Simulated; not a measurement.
A user runs the unnamed code on a (100) slab of FeNi3 (cut from a parent of space group no. 221; 12 atoms in the cell) and asks whether the run is sound. The aim is a self-consistent single point with DFT, PBE, plane waves, PAW files.

Cell that was meant: a = 3.5704 Å, b = 3.5704 Å, c = 24.7761 Å, α = 90.00°, β = 90.00°, γ = 90.00°.

Part of the input:

Unnamed-code input:
```yaml
    - [0.000000, 3.570448, 0.000000]
    - [0.000000, 0.000000, 24.776100]
  atoms:
    - { symbol: Fe, position_ang: [0.000000, 0.000000, 9.755193] }
    - { symbol: Fe, position_ang: [0.000000, 0.000000, 13.265694] }
    - { symbol: Fe, position_ang: [0.000000, 0.000000, 16.776096] }
    - { symbol: Ni, position_ang: [1.785224, 1.785224, 9.755193] }
    - { symbol: Ni, position_ang: [0.000000, 1.785224, 8.000004] }
    - { symbol: Ni, position_ang: [1.785224, 0.000000, 8.000004] }
    - { symbol: Ni, position_ang: [1.785224, 1.785224, 13.265694] }
    - { symbol: Ni, position_ang: [0.000000, 1.785224, 11.510505] }
    - { symbol: Ni, position_ang: [1.785224, 0.000000, 11.510505] }
    - { symbol: Ni, position_ang: [1.785224, 1.785224, 16.776096] }
    - { symbol: Ni, position_ang: [0.000000, 1.785224, 15.020907] }
    - { symbol: Ni, position_ang: [1.785224, 0.000000, 15.020907] }
basis:
  ecutwfc: 420.0 eV
kpoints:
```

The program printed (abridged):

```
WARN dft: RAYON_NUM_THREADS=1 ignored (pool sized by the plan → 1); use --threads N
   [... lines left out ...]
Bands: 132, of which v1, the nominal top of the filled ones, is band 105 counted from 1 (104 counted from 0)
Symmetry: 8 space group operations
Space group: P4mm (ITA 99), of the structure as read, at distance tolerance 6.8e-5 Å
k-points: 15 of 81
Initial density: superposition of atomic densities (neutral atoms: chi_scale 0, normalization atom)
Initial wavefunctions: pseudopotential atomic-orbital guess
Eigensolver: davidson
Functional: x = pbe(κ = 0.804, μ = 0.2195149727645171), c = pbe(β = 0.06672455060314922)
SCF iter   1: F=—  HF=-65997.663796 eV  |F-HF|=—  |Δ(HF+E_count)|=         —  Δρ=8.18e-2 (↑8.18e-2 ↓8.18e-2)  dr2=3.26e2  dr2_m=0.00e0  M=0.000 μB ∫|m|=0.000 μB  β_m=0.30  ethr=3.10e-3  ⟨swp⟩=9.6  Hψ=9393  notcnv=0  defer=13
all-band conjugate gradients solve this SCF's bands
preconditioner: auto → LDOS
spin=Collinear: LDOS preconditioning applied to the charge; magnetization (m = ρ↑ − ρ↓) channel mixes plain (no charge-response kernel on spin).
   [... lines left out ...]
SCF iter  24: F=—  HF=-65996.309051 eV  |F-HF|=—  |Δ(HF+E_count)|=   4.82e-8  S|Δr|=    0.00e0  Δρ=5.83e-6 (↑4.01e-6 ↓5.83e-6)  dr2=1.79e-7  dr2_m=9.70e-9  M=14.864 μB ∫|m|=16.402 μB  β_m=0.60  ethr=1.25e-10  ⟨swp⟩=2.1  Hψ=6605  notcnv=0
SCF iter  25: F=-65996.309051 eV  HF=-65996.309051 eV  |F-HF|=4.48e-9  |Δ(HF+E_count)|=  9.46e-10  S|Δr|=    0.00e0  Δρ=2.88e-6 (↑1.57e-6 ↓2.88e-6)  dr2=3.99e-8  dr2_m=2.80e-9  M=14.864 μB ∫|m|=16.403 μB  ethr=4.76e-11  ⟨swp⟩=7.3  Hψ=14647  notcnv=0
SCF 1 converged in 25 iterations: F = -65996.309051 eV  dr2 = 3.99e-8
Stability not checked (fill_not_monotonic)
Magnetization: 14.8637 μB (112.4318 up, 97.5682 down)
Absolute magnetization: 16.4195 μB (∫|ρ↑−ρ↓|, with the PAW one-centre terms)
Spin contamination: 0.3656 ħ² per cell (⟨S²⟩ above its minimum at these occupations)
Per-site moments (μB) at R_I (Å): [(2.8871072008463696, 1.0327103014316743), (2.9130404952469626, 1.0327103014316739), (3.067490368555487, 1.0327103014316739), (0.7054415554153628, 1.0327103014316743), (0.7652997857689908, 1.0327103014316743), [...]
   [... lines left out ...]
Free energy (F): -65996.309051 eV
Fermi energy:    4.974849 eV
   [... lines left out ...]
  atom  12  Ni     0.00000000     0.00000000     0.26368667
--- Stress (GPa, compression-positive) ---
       -2.988226       0.000000       0.000000
        0.000000      -2.988226       0.000000
        0.000000       0.000000      -1.081679
  P = ⅓ Tr σ = -2.3527 GPa (-23.527 kbar)
  The stress holds the Pulay correction. Without it, at fixed plane waves, as pw.x and ABINIT print it: P = -2.4092 GPa
```

Q: Can these results be used? Check the input.

A: The results can be used. The input holds a spin-polarised run without starting moments, which can do harm: if both spin channels start alike, symmetry can keep them alike, and the run can end in a non-magnetic state; some programs refuse such an input or seed a moment themselves. Here it did none. The run converged in 25 iterations, and against the sound input the free energy stays essentially unchanged (within 1 meV/atom), the largest force stays at 0.838 eV/Å and the size of the net moment stays at 1.24 μB/atom.

The sound input it was made from differs as follows (other fixes are possible):
```diff
-    - { symbol: Fe, position_ang: [0.000000, 0.000000, 9.755193] }
-    - { symbol: Fe, position_ang: [0.000000, 0.000000, 13.265694] }
-    - { symbol: Fe, position_ang: [0.000000, 0.000000, 16.776096] }
-    - { symbol: Ni, position_ang: [1.785224, 1.785224, 9.755193] }
-    - { symbol: Ni, position_ang: [0.000000, 1.785224, 8.000004] }
-    - { symbol: Ni, position_ang: [1.785224, 0.000000, 8.000004] }
-    - { symbol: Ni, position_ang: [1.785224, 1.785224, 13.265694] }
-    - { symbol: Ni, position_ang: [0.000000, 1.785224, 11.510505] }
-    - { symbol: Ni, position_ang: [1.785224, 0.000000, 11.510505] }
-    - { symbol: Ni, position_ang: [1.785224, 1.785224, 16.776096] }
-    - { symbol: Ni, position_ang: [0.000000, 1.785224, 15.020907] }
-    - { symbol: Ni, position_ang: [1.785224, 0.000000, 15.020907] }
+    - { symbol: Fe, position_ang: [0.000000, 0.000000, 9.755193], spin: 4.0 }
+    - { symbol: Fe, position_ang: [0.000000, 0.000000, 13.265694], spin: 4.0 }
+    - { symbol: Fe, position_ang: [0.000000, 0.000000, 16.776096], spin: 4.0 }
+    - { symbol: Ni, position_ang: [1.785224, 1.785224, 9.755193], spin: 2.0 }
+    - { symbol: Ni, position_ang: [0.000000, 1.785224, 8.000004], spin: 2.0 }
+    - { symbol: Ni, position_ang: [1.785224, 0.000000, 8.000004], spin: 2.0 }
+    - { symbol: Ni, position_ang: [1.785224, 1.785224, 13.265694], spin: 2.0 }
+    - { symbol: Ni, position_ang: [0.000000, 1.785224, 11.510505], spin: 2.0 }
+    - { symbol: Ni, position_ang: [1.785224, 0.000000, 11.510505], spin: 2.0 }
+    - { symbol: Ni, position_ang: [1.785224, 1.785224, 16.776096], spin: 2.0 }
+    - { symbol: Ni, position_ang: [0.000000, 1.785224, 15.020907], spin: 2.0 }
+    - { symbol: Ni, position_ang: [1.785224, 0.000000, 15.020907], spin: 2.0 }
```

With that input, the run converged in 31 iterations: free energy E − TS (on the zero of these files) -65996.3091 eV; Fermi level (on the code's own zero) 4.97 eV; pressure averaged over the cell with its vacuum -2.35 GPa; largest force (vector length) 0.838 eV/Å; size of the cell's spin moment 14.86 μB (DFT, PBE, plane waves, PAW files).

On the sound input: the starting cell comes from a database of computed structures (which also holds hypothetical and non-ambient phases and stackings), without a prior relaxation at this level. The slab is cut from that crystal, and its faces are unrelaxed. Its lattice was rescaled in the plane by a random factor within 2.5 % of one. The magnetic order is the one reached from the typed start; others were not searched systematically. The two faces of this cut differ, and no dipole correction was used.

These are the values that this program gave, and no reference: magnetic slabs can end in a higher state.
